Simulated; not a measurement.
Input for Mg(Ti,Ge)O3 alloy cell Mg4TiGe3O12 (ilmenite start):

Input:
```yaml
crystal:
  lattice:
    - [2.516830684, -4.359332004, 0.000213285]
    - [2.516896493, 1.452921177, 4.640601078]
    - [-5.033458875, -2.906331855, 4.640573261]
  atoms:
    - { symbol: Mg, position: [-0.000351485, 0.289713152, 0.642774815] }
    - { symbol: Mg, position: [0.500064356, 0.782898703, 0.143674273] }
    - { symbol: Mg, position: [0.000194284, 0.715885476, 0.359573238] }
    - { symbol: Mg, position: [0.499484856, 0.218178808, 0.857274588] }
    - { symbol: Ti, position: [-0.001344154, 0.704916439, 0.851870443] }
    - { symbol: Ge, position: [0.501365154, 0.194517412, 0.34753739] }
    - { symbol: Ge, position: [0.001899674, 0.301127803, 0.153930998] }
    - { symbol: Ge, position: [0.497830779, 0.803901276, 0.648536423] }
    - { symbol: O, position: [0.36230345, 0.14304995, 0.585285317] }
    - { symbol: O, position: [0.865038626, 0.645022889, 0.09252361] }
    - { symbol: O, position: [0.635714658, 0.854584664, 0.411784501] }
    - { symbol: O, position: [0.131512732, 0.346836544, 0.915990417] }
    - { symbol: O, position: [0.831755047, 0.340189566, 0.390461879] }
    - { symbol: O, position: [0.339038056, 0.84476369, 0.88974245] }
    - { symbol: O, position: [0.173330378, 0.654587879, 0.607102228] }
    - { symbol: O, position: [0.669394029, 0.157464035, 0.110170553] }
    - { symbol: O, position: [0.80019874, 0.98265734, 0.752267938] }
    - { symbol: O, position: [0.303148681, 0.475090674, 0.255457397] }
    - { symbol: O, position: [0.19804063, 0.02061433, 0.244266077] }
    - { symbol: O, position: [0.691381498, 0.523999365, 0.739775468] }
basis:
  ecutwfc: 420
  ecutrho_ratio: 4
  xc_grid: 2
kpoints:
  mp_grid: { grid: [5, 4, 3] }
  band_path: { path: [VBM, CBM], npoints: 4 }
hamiltonian:
  xc: pbe
  dispersion: none
  pseudopotentials: { kind: paw }
scf:
  n_extra_bands: 15
  occupations: { method: fermi_dirac, width: 0.01 }
output:
  forces: true
  stress: true
  eigenstates:
    kpoints:
      - [0.0, 0.0, 0.0]
      - [0.0, -0.5, -0.5]
      - [-0.5, 0.0, -0.5]
      - [-0.5, -0.5, 0.0]
    e_range: [-4.0, 6.0]
    localisation: true
relax:
  f_tol: 0.03
  max_steps: 90
  cell: { stress_tol: 0.15 }
```

All values below come from PBE (plane waves to 420 eV, PAW). Scalar-relativistic, without spin–orbit coupling; the runs are not spin-polarised. Its k-point mesh 5×4×3, Fermi–Dirac width 0.01 eV.

Problem. What does the end of the output print (band table and long remarks left out, numbers rounded to eight decimals)?

Solution. 
```
SCF converged after 5 iterations
Free energy (F): -29905.434250 eV
Harris-Foulkes:  -29905.434250 eV  (|F-HF|=1.84e-9)
Internal energy: -29905.434250 eV  (E = F + TS)
E sigma→0 (E₀):  -29905.434250 eV
Fermi energy:    9.473114 eV
--- Per-component energies (eV) ---
  E_band       = -1807.135705
  E_kinetic    = 3035.332778
  E_local      = -17165.990696  (includes V_loc(G=0)·N_el)
  E_nonlocal   = 2233.794541
  E_hartree    = 6687.909868
  E_xc         = -1332.444365
  E_vxc        = -1605.989052  (∫ρ·V_xc dr)
  E_paw        = -10192.851038  (= ΣΔE_a)
  E_vpaw       = -1680.133703  (= ΣTr[D̂ρ^β])
  E_aug_tail   = 0.030948  (compensation charges beyond the density's cutoff)
  E_ewald      = -13171.216285
  E_smearing   = 0.000000  (= −TS)
  E_closure    = 0.000000  (closes the sum)
  Σ components = -29905.434250   (vs F -29905.434250, Δ=0.00e0)
--- Forces (eV/Å), atoms counted from 1 ---
  atom   1  Mg    -0.00595444    -0.00067090     0.00292386
  atom   2  Mg     0.00387794     0.00038982    -0.00032262
  atom   3  Mg     0.00492366     0.00065021    -0.00127730
  atom   4  Mg    -0.00366853    -0.00032142     0.00116933
  atom   5  Ti    -0.00561887    -0.00664589    -0.00172667
  atom   6  Ge     0.00533784     0.00650047    -0.00344130
  atom   7  Ge     0.00648870     0.00479925    -0.00437246
  atom   8  Ge    -0.00453325    -0.00736079     0.00345344
  atom   9  O      0.00262421     0.00484765    -0.00041333
  atom  10  O     -0.00273705    -0.00352035     0.00277161
  atom  11  O     -0.00181858    -0.00300864     0.00134986
  atom  12  O      0.00117720     0.00184224    -0.00237134
  atom  13  O     -0.00379031    -0.00191722     0.00183670
  atom  14  O      0.00476394     0.00075928    -0.00004107
  atom  15  O      0.00022578     0.00173890    -0.00115141
  atom  16  O     -0.00242536    -0.00256377     0.00067642
  atom  17  O      0.00322061     0.00559259     0.00096631
  atom  18  O     -0.00134032    -0.00173106     0.00271540
  atom  19  O     -0.00139701    -0.00082180     0.00167597
  atom  20  O      0.00064561     0.00144104    -0.00440011
  max |Σ_I F_I| component: 2.13e-5 eV/Å
--- Stress (GPa, compression-positive) ---
        0.015058      -0.000346       0.006764
       -0.000347       0.032355       0.003034
        0.006762       0.003035       0.018183
  P = ⅓ Tr σ = 0.0219 GPa (0.219 kbar)
--- Relaxed structure (5 steps of the walk, 5 accepted, 1 SCFs on fresh bases) ---
  F+E_penalty+E_count = -29905.43425027 eV   max|allowed force component| = 7.361e-3 eV/Å   (the final SCF, on the basis selected at the relaxed cell)
  cell:  # Å, volume = 204.0678 Å³
    - [2.51863260, -4.36333780, 0.00118714]
    - [2.51890298, 1.45333783, 4.64400328]
    - [-5.03473985, -2.90869805, 4.64297373]
  atoms:
    - { symbol: Mg, position: [-3.30164447e-5, 0.28782377, 0.64181235] }
    - { symbol: Mg, position: [0.50004988, 0.78253788, 0.14345573] }
    - { symbol: Mg, position: [0.00076213, 0.71498057, 0.36125508] }
    - { symbol: Mg, position: [0.49882652, 0.22138423, 0.85673007] }
    - { symbol: Ti, position: [-0.00145860, 0.70662717, 0.85263346] }
    - { symbol: Ge, position: [0.50127216, 0.19304096, 0.34677468] }
    - { symbol: Ge, position: [0.00214298, 0.30089665, 0.15394714] }
    - { symbol: Ge, position: [0.49743840, 0.80408772, 0.64868811] }
    - { symbol: O, position: [0.36284164, 0.14214880, 0.58455603] }
    - { symbol: O, position: [0.86823109, 0.64664361, 0.09276481] }
    - { symbol: O, position: [0.63550021, 0.85458027, 0.41189777] }
    - { symbol: O, position: [0.12844258, 0.34645188, 0.91565956] }
    - { symbol: O, position: [0.83126522, 0.33947029, 0.39004443] }
    - { symbol: O, position: [0.33679220, 0.84687412, 0.88880317] }
    - { symbol: O, position: [0.17435254, 0.65203876, 0.60855569] }
    - { symbol: O, position: [0.66989110, 0.15821298, 0.11003273] }
    - { symbol: O, position: [0.79918246, 0.98268939, 0.75446490] }
    - { symbol: O, position: [0.30317411, 0.47347136, 0.25524039] }
    - { symbol: O, position: [0.19900699, 0.01976676, 0.24399836] }
    - { symbol: O, position: [0.69231941, 0.52627283, 0.73868556] }
```

Cost: about 9 core-minutes (a rough figure).
